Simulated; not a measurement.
Functionals compared on OH on the 1x1 (10-10) surface of wurtzite GaN (cut with top plane Ga + N), one in a 2x1 cell, started at the site 'hollow Ga-Ga-N-N', in the program (plane waves, PAW). The structure was relaxed with PBE; the other rows are single points on it, each with its references at the same level. Cutoff 420 eV (500 eV for r2SCAN). The points keep PBE's geometry, so the relaxation of a polaron and the settling of charge on one site are left out.

Model: 34-atom slab, 9.3 Å thick at the start under the adsorbate (thin: gaps and levels are the slab's own), 3x4x1 mesh, Fermi-Dirac 0.01 eV, dipole correction, 16 atoms held, the rest relaxed; no symmetry held; spin-polarised, ending with about 1.0 μB a cell; orders that need a larger cell were not tried, no spin-orbit, no U, no dispersion correction. At the end it is bonded to Ga. In PBE it is, or lies within 0.03 eV of, the lowest of the starts that converged. These notes are the PBE run's. r2SCAN: The program's check for a lower electronic state was not made. Adsorption energies are against H2O(g) − ½ H2(g). A negative adsorption energy means that the adsorbate is more stable on the surface than in its reference.

```tsv
functional	adsorption energy (eV)	magnetic moment of the cell (μB)	rough cost of the single point
PBE	0.44	1.00	–
RPBE	(withheld)	1.00	around 6 core-minutes (rough)
r2SCAN	0.10	1.00	about 10 core-minutes (a rough figure)
```

Task: What belongs in the gaps?

Result: 
- RPBE, adsorption energy (eV): 0.47

The program is a first-principles code.
